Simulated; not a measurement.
## PbTiO3 under a change: electrons 1.0×10^22 cm⁻³

Base system: PbTiO3 in the cubic perovskite structure (space group Pm-3m, No. 221; a = 3.9350 Å).

One thing is altered: electron doping at 1.0×10^22 cm⁻³ (0.609 per cell), with a uniform compensating background at fixed cell and a 300 K Fermi–Dirac width.

Method: r2SCAN, PAW, 500 eV (no spin-orbit coupling). Γ-centred 12×12×12 mesh, Fermi–Dirac width 0.0259 eV.

The gap between the host's bands grows by 0.95 eV to 2.87 eV and the gap character stays indirect, X → Γ. The valley order (the lowest conduction-band minima on the path, energy above the VBM, named in the base's zone) becomes Γ 2.87 eV; a point along ⟨111⟩, about 0.7 Å⁻¹ from Γ 3.41 eV (base: Γ 1.92 eV) and the Fermi level relative to the doped band's edge (positive inside the band; to 0.05 eV) comes out as +0.45 eV.

Final structure:

```
CELL_PARAMETERS angstrom
      3.93504     0.00000     0.00000
      0.00000     3.93504     0.00000
      0.00000     0.00000     3.93504
ATOMIC_POSITIONS crystal
  Pb 0.00000 0.00000 0.00000
  Ti 0.50000 0.50000 0.50000
  O  0.00000 0.50000 0.50000
  O  0.50000 0.50000 0.00000
  O  0.50000 0.00000 0.50000
```
Cell charge -0.609323.

Carriers are added with a uniform compensating background; total energy and stress of such cells depend on the potential's zero and are not compared; many-body gap narrowing is missing at this level. With Pb present, leaving out spin-orbit coupling can change the band edges. Stability against distortions was not tested. The final runs are not spin-polarised. Many cubic perovskites are stable only at high temperature; tilts and polar distortions were not tested. This is not the structure that PbTiO3 has at room temperature and ambient pressure.
